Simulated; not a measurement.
Start from GaPt3 (space group I4/mcm, No. 140; a = 5.4700 Å, c = 7.8870 Å; a cell from a computed database, its experimental status unchecked).

The values are results of DFT with PBEsol, PAW potentials and a 420 eV plane-wave cutoff, no spin-orbit coupling, not measurements.

For the base:

The pressure is 0.0 GPa.

One thing is altered: the cell is scaled by 0.9864 in all directions, atoms relaxed at fixed cell.

Problem. Predict the new largest internal atomic displacement, pressure and energy relative to the base.

Solution. The largest internal atomic displacement comes out as 0.018 Å; the pressure (mean of the normal stresses, compression positive) goes from zero to 11.2 GPa; the energy goes up by 20 meV/atom.

The cells carry an imposed strain or load. Whether these cells are dynamically stable was not tested. The base started in Fmmm and relaxed to I4/mcm at this level. The final runs are not spin-polarised.
